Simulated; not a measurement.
ZnS under load (space group I-4m2), r2SCAN with spin-orbit coupling, rigid bands run with an electronic-structure code. Condition of this run: biaxial stress xx = yy = -2 GPa (compression positive) (the target of the relaxation). Band gap 2.51 eV, N_c = 2.27e18 cm⁻³ and N_v = 1.35e19 cm⁻³ at 300 K, conductivity masses along z (a = (0.00, 2.76, 2.62) Å; b = (2.76, 0.00, 2.62) Å; c = (2.76, 2.76, 0.00) Å) of 0.203 mₑ (electrons) and 0.514 mₑ (holes). Take k_BT = 0.02585 eV.

Task: Find the intrinsic carrier density and the intrinsic Fermi level.

Result: n_i = √(N_c N_v) exp(−E_g/2k_BT) = 5.54e18 × exp(−48.55) = 4.6e-3 cm⁻³. The level lies (k_BT/2) ln(N_v/N_c) = 23 meV from mid-gap (positive towards the conduction band). Each 0.1 eV added to the gap lowers n_i by a factor of 6.9.

Task: What thermal injection velocity √(2k_BT/πm) limits a ballistic channel along the direction named?

Result: 1.19e7 cm/s for electrons and 7.50e6 cm/s for holes, a ratio of √(m_h/m_e) = 1.59, for dilute carriers.

Rigid bands with the computed gap; masses take one relaxation time for all states.
